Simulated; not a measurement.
Start from ZrN in the rock salt structure (space group Fm-3m, No. 225; relaxed with 0.1 eV smearing).

```
CELL_PARAMETERS angstrom
      0.00000     2.29322     2.29322
      2.29322     0.00000     2.29322
      2.29322     2.29322     0.00000
ATOMIC_POSITIONS crystal
  N  0.00000 0.00000 0.00000
  Zr 0.50000 0.50000 0.50000
```

Cartesian axes are those of the cell as printed.

The values are results of plane-wave PAW DFT at the r2SCAN level (unnamed code 500 eV), spin-orbit coupling left out, not measurements.

The change: tensile biaxial strain of 1.17 % in the plane normal to [001], as in epitaxy on a mismatched substrate; the out-of-plane cell vector and the atoms relax.

### Question
Estimate the effect on the out-of-plane strain and energy relative to the base.

### Answer
The out-of-plane strain is -0.49 %; the energy rises by 6.1 meV/atom.

Whether these cells are dynamically stable was not tested. All final runs are without spin polarisation. An odd electron count without spin: ZrN.
